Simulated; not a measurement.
The parent structure is ZrC in the rock salt structure (space group Fm-3m, No. 225; a = 4.7088 Å; relaxed with 0.1 eV smearing). Axes: x, y, z lie along the cube axes.

Computed with Kohn–Sham DFT with the PBE functional, run with PAW and 420 eV plane waves, spin-orbit coupling left out.

Strains are applied to the cell and any free atomic positions relax; under biaxial strain the out-of-plane vector relaxes too.

One change was made to it. Results:

The energy goes up by 26 meV/atom; the pressure (mean of the normal stresses, compression positive) goes from zero to 8.7 GPa.

Question: Which of these changes matches the shifts?
A) biaxial strain −0.42 %, plane normal [111], relaxed out of plane
B) biaxial strain +0.42 %, plane normal [111], relaxed out of plane
C) biaxial strain −2.50 %, plane normal [111], relaxed out of plane

Answer: C, biaxial strain −2.50 %, plane normal [111], relaxed out of plane. For comparison, the energy relative to the base in the other runs: biaxial strain −0.42 %, plane normal [111], relaxed out of plane gives +0.7 meV/atom; biaxial strain +0.42 %, plane normal [111], relaxed out of plane gives +0.7 meV/atom.

Stability against distortions was not tested. The final runs are not spin-polarised.
